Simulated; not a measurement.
**SiSe2, response to strain**

Base system: SiSe2 (space group Ibam, No. 72; a = 6.2409 Å, b = 9.9986 Å, c = 5.8778 Å; made of chains). Axes: x, y, z lie along a, b, c of the conventional cell.

Strains are applied to the cell and any free atomic positions relax; under biaxial strain the out-of-plane vector relaxes too.

Calculations: DFT with r2SCAN, PAW potentials and a 500 eV plane-wave cutoff, no SOC.

Candidates:
(a) uniaxial strain ε_zz = −2.04 %
(b) biaxial strain +1.10 %, plane normal [001], relaxed out of plane
(c) uniaxial strain ε_xx = +4.20 %

Before the change:

Band gap: 2.31 eV

### Question
Order them by band gap, highest first.

### Answer
(c) uniaxial strain ε_xx = +4.20 % (2.41 eV), (b) biaxial strain +1.10 %, plane normal [001], relaxed out of plane (2.37 eV), (a) uniaxial strain ε_zz = −2.04 % (2.28 eV)

A biaxial case was relaxed in a doubled cell and then solved in the primitive one. No phonon test of stability was made. No dispersion term is included, though the crystal is made of layers, chains or molecules, so its spacings can come out too wide.
